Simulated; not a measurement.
Start from TaC in the rock salt structure (space group Fm-3m, No. 225; a = 4.463 Å; relaxed with 0.1 eV smearing). Axes: x, y, z lie along the cube axes.

Level of theory: r2SCAN, PAW, cutoff 500 eV, scalar-relativistic without spin-orbit coupling, earlier PAW set.

Strains are applied to the cell and any free atomic positions relax; under biaxial strain the out-of-plane vector relaxes too; under stress the whole cell relaxes.

One change was made to it. Results:

```csv
quantity,base,after
shortest interatomic distance,2.231 Å,2.208 Å
energy relative to the base (free energy F),0 meV/atom,+2.9 meV/atom
```

Q: What was done to the base?
A) biaxial strain +1.73 %, plane normal [111], relaxed out of plane
B) biaxial strain −0.66 %, plane normal [001], relaxed out of plane
C) uniaxial stress, 8 GPa compression along x

A: C, uniaxial stress, 8 GPa compression along x. For comparison, the shortest interatomic distance in the other runs: biaxial strain +1.73 %, plane normal [111], relaxed out of plane gives 2.248 Å; biaxial strain −0.66 %, plane normal [001], relaxed out of plane gives 2.217 Å.

Stability under load was not tested beyond the relaxation. All final runs are without spin polarisation. An odd electron count without spin: TaC.
